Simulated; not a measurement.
```
Sr
1.0
    4.27210     0.00000     0.00000
   -2.13605     3.69975     0.00000
    0.00000     0.00000    38.48731
Sr
11
Cartesian
  0.00000   0.00000   0.00000
  0.00000   2.46650   3.49885
  0.00000   0.00000   6.99769
  0.00000   2.46650  10.49654
  0.00000   0.00000  13.99539
  0.00000   2.46650  17.49423
  0.00000   0.00000  20.99308
  0.00000   2.46650  24.49192
  0.00000   0.00000  27.99077
  0.00000   2.46650  31.48962
  0.00000   4.93300  34.98846
```

The numbers are results of PBE (plane waves to 420 eV, PAW), not measurements. No spin–orbit coupling. Its k-point mesh 27×27×4, Fermi–Dirac width 0.1 eV.

This stack holds a planar fault. Which, and at what energy?

1 × E fault in 2H of Sr (in a parent form that need not be the stable one), layers chhhhhhhhcc; about -15 mJ/m² each.
